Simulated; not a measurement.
rock-salt TiN (1 1 1) on rock-salt YN (1 1 1) (film strained to the substrate, started from cuts of the bulks and a machine-learned relaxation; slabs N12Y15 and N16Ti16, which can lie off the formulas)

A periodic stack without vacuum, rock-salt TiN (1 1 1) on rock-salt YN (1 1 1) (film strained to the substrate, started from cuts of the bulks and a machine-learned relaxation; slabs N12Y15 and N16Ti16, which can lie off the formulas): substrate slab N12Y15, film N16Ti16, surface cells [[-2, 1], [-1, -1]] and [[0, -2], [2, -2]], film strained by 0.0 and 0.0 %, outermost planes Y/Y and N/Ti as cut, which need not be the usual terminations and can put a slab off its formula.

The start was prepared with a machine-learned potential, and the result is one local minimum, with the in-plane cell held and forces under 0.04 eV/Å; the film can end far from its bulk form.

Computed with PBE (plane waves to 420 eV, PAW). No spin–orbit coupling; the runs are not spin-polarised; PBE gaps are too small against experiment. Its k-point mesh 5×5×1, Fermi–Dirac width 0.05 eV.

The interface area is 31.3 Å² and the period is 24.37 Å. The heights between the nearest atoms of the two slabs at the two interfaces is 1.60 and 2.94 Å and the Ti–Y contacts across the interfaces within 1.22 times the sum of covalent radii comes out as 24, mean 3.68 Å. The N–Y contacts across the interfaces within 1.22 times the sum of covalent radii comes out as 7, mean 2.37 Å.

```xyz
59
Lattice="6.0081 0.0006 0.0814 3.0046 5.2034 -0.0380 2.0843 2.0866 24.3695" Properties=species:S:1:pos:R:3 pbc="T T T"
N      5.1871     1.9085     2.7654
N      5.1863     5.3737     2.7221
N      8.1923     3.6350     2.7764
N      7.1509     5.4175     5.6371
N      4.1466     3.6833     5.6220
N      7.1510     1.9474     5.6887
N      6.1095     3.7271     8.5249
N      3.1059     1.9923     8.5045
N      9.1141     5.4616     8.5277
N      5.0638     2.0221    11.3913
N      5.0582     5.5176    11.3298
N      8.0851     3.7772    11.3996
Y      4.1998     0.1520     1.5684
Y      4.1997     3.6253     1.4819
Y      7.2014     1.8797     1.5453
Y      6.1650     3.6603     4.2991
Y      3.1612     1.9290     4.2838
Y      9.1746     5.3971     4.3120
Y      5.1284     1.9642     7.0878
Y      5.1239     5.4399     7.0348
Y      8.1354     3.7091     7.1013
Y      7.0712     5.4790     9.8577
Y      4.0998     3.7327     9.8402
Y      7.0987     2.0323     9.9089
Y      6.0411     3.8004    12.8485
Y      3.0424     2.0632    12.7276
Y      9.0596     5.5218    12.5314
N      7.5017     2.9486    14.4856
N      4.4880     3.0018    14.4410
N      9.0047     5.5831    14.6928
N      6.0319     5.5746    14.4248
N      7.4732     6.4820    16.8695
N     10.4777     6.4851    16.9108
N      5.9721     3.8818    16.8766
N      8.9780     3.8821    16.9303
N      4.4364     4.7862    19.3000
N      7.4408     4.7880    19.3398
N      2.9337     2.1850    19.3182
N      5.9383     2.1844    19.3597
N      7.4081     3.0891    21.8511
N      4.3973     3.0944    21.8064
N      8.9091     5.6892    21.8241
N      5.9078     5.6915    21.7800
Ti     2.9832     2.1311    15.6856
Ti     5.9977     2.1306    15.6234
Ti     4.4909     4.7186    15.5578
Ti     7.4822     4.7315    15.6014
Ti     8.9591     5.6334    18.0799
Ti     5.9523     5.6373    18.0730
Ti     7.4601     3.0355    18.1373
Ti     4.4562     3.0302    18.0948
Ti     5.9224     3.9422    20.5854
Ti     8.9284     3.9380    20.6137
Ti     7.4183     6.5376    20.5533
Ti    10.4273     6.5393    20.5940
Ti     2.8793     2.2342    22.9158
Ti     5.8724     2.2403    22.9307
Ti     4.4016     4.8502    22.8870
Ti     7.4044     4.8400    22.9273
```
